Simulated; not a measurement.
Base system: TiC in the rock salt structure (space group Fm-3m, No. 225; relaxed with 0.1 eV smearing).

```yaml
crystal:
  lattice:
    - [0.00000, 2.14668, 2.14668]
    - [2.14668, 0.00000, 2.14668]
    - [2.14668, 2.14668, 0.00000]
  atoms:
    - { symbol: C, position: [0.00000, 0.00000, 0.00000] }
    - { symbol: Ti, position: [0.50000, 0.50000, 0.50000] }
```

Cartesian axes are those of the cell as printed.

Method: PBEsol (plane waves to 420 eV, PAW, spin-orbit coupling left out).

One change was made to it. Results:

The pressure goes from zero to -9.8 GPa; the space group is still Fm-3m (No. 225); the energy grows by 13 meV/atom.

### Question
Which change produced these results?
A) isotropic strain +1.33 %
B) biaxial strain −1.78 %, plane normal [111]
C) uniaxial strain ε_xx = −0.92 %
D) isotropic strain +5.04 %

### Answer
A, isotropic strain +1.33 %. For comparison, the energy relative to the base in the other runs: uniaxial strain ε_xx = −0.92 % gives +1.5 meV/atom; biaxial strain −1.78 %, plane normal [111] (cell relaxed along the normal) gives +11 meV/atom; isotropic strain +5.04 % gives +163 meV/atom.

No symmetry-breaking start was tried, so stability is untested. No spin polarisation for TiC.

The program is a first-principles code.
